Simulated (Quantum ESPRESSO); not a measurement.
A self-consistent single point of the (001) slab of Li2ZrN2 (cut from a parent of space group no. 164; 5 atoms in the cell) with Quantum ESPRESSO.

Method of the run: PBEsol, PseudoDojo standard norm-conserving (PBESOL) pseudopotentials (plane waves; Quantum ESPRESSO).

The change in words: vacuum of 7 angstrom (first run: 14 Å). Reference geometry:
```
CELL_PARAMETERS angstrom
      3.28815     0.00000     0.00000
     -1.64407     2.84762     0.00000
      0.00000     0.00000    18.18102
ATOMIC_POSITIONS crystal
  Li 0.66667 0.33333 0.61498
  Li 0.33333 0.66667 0.38502
  Zr 0.00000 0.00000 0.50000
  N  0.66667 0.33333 0.43312
  N  0.33333 0.66667 0.56688
```

Reference input (self-consistent single point, DFT, PBEsol, plane waves, PseudoDojo standard norm-conserving (PBESOL) pseudopotentials): ecutwfc = 85 Ry; occupations = smearing; smearing = fermi-dirac; degauss = 0.00147 Ry; mixing_mode = local-TF; potentials = {Li: Li.upf, Zr: Zr.upf, N: N.upf}; K_POINTS = automatic 4 4 1 0 0 0; conv_thr = 1e-10 Ry; mixing_beta = 0.3. This run's input differs from it in these lines:

```diff
@@ -29,9 +29,9 @@
   -1.644072471     2.847617051     0.000000000
-   0.000000000     0.000000000    18.181019000
+   0.000000000     0.000000000    11.181016000
 ATOMIC_POSITIONS {crystal}
-Li    0.666666667    0.333333333    0.614983000
-Li    0.333333333    0.666666667    0.385017000
+Li    0.666666667    0.333333333    0.686969000
+Li    0.333333333    0.666666667    0.313031000
 Zr    0.000000000    0.000000000    0.500000000
-N     0.666666667    0.333333333    0.433122000
-N     0.333333333    0.666666667    0.566878000
+N     0.666666667    0.333333333    0.391252000
+N     0.333333333    0.666666667    0.608748000
 K_POINTS {automatic}
```

The program printed (abridged):

```
     Self-consistent Calculation

     iteration #  1     ecut=    85.00 Ry     beta= 0.30

     total energy              =    -171.73203850 Ry
     estimated scf accuracy    <       1.74640071 Ry

     iteration #  2     ecut=    85.00 Ry     beta= 0.30

     total energy              =    -171.54862990 Ry
     estimated scf accuracy    <       0.75301681 Ry

     iteration #  3     ecut=    85.00 Ry     beta= 0.30

     total energy              =    -171.62151855 Ry
     estimated scf accuracy    <       0.23796609 Ry

   [... 17 blocks of this kind left out ...]

     iteration # 21     ecut=    85.00 Ry     beta= 0.30

     total energy              =    -171.55918681 Ry
     estimated scf accuracy    <          3.0E-09 Ry

     iteration # 22     ecut=    85.00 Ry     beta= 0.30
     End of self-consistent calculation

     the Fermi energy is     3.8171 ev

!    total energy              =    -171.55918681 Ry
     estimated scf accuracy    <          4.8E-11 Ry
     smearing contrib. (-TS)   =      -0.00000000 Ry
     internal energy E=F+TS    =    -171.55918681 Ry

     convergence has been achieved in  22 iterations

     Forces acting on atoms (cartesian axes, Ry/au):

     atom    1 type  1   force =     0.00000000    0.00000000   -0.00612022
     atom    2 type  1   force =    -0.00000000   -0.00000000    0.00612022
     atom    3 type  2   force =     0.00000000    0.00000000    0.00000000
     atom    4 type  3   force =     0.00000000    0.00000000    0.00855811
     atom    5 type  3   force =    -0.00000000    0.00000000   -0.00855811

     Total force =     0.014879     Total SCF correction =     0.000006

          total   stress  (Ry/bohr**3)                   (kbar)     P=      -36.51
  -0.00031392   0.00000000  -0.00000000          -46.18        0.00       -0.00
   0.00000000  -0.00031392  -0.00000000            0.00      -46.18       -0.00
   0.00000000   0.00000000  -0.00011667            0.00        0.00      -17.16

   JOB DONE.
```

The run converged in 22 iterations. Against the reference run the free energy goes up by 1.6 meV/atom, the largest force goes from 0.236 to 0.220 eV/Å and the gap on the mesh goes from 1.021 to 0.699 eV.

The starting cell comes from a database of computed structures (which also holds hypothetical and non-ambient phases and stackings), without a prior relaxation at this level. The slab is cut from that crystal, and its faces are unrelaxed. Its lattice was rescaled by up to half a per cent. Spin polarisation is off, though cut faces can carry moments; a gap of a slab can lie between surface states.
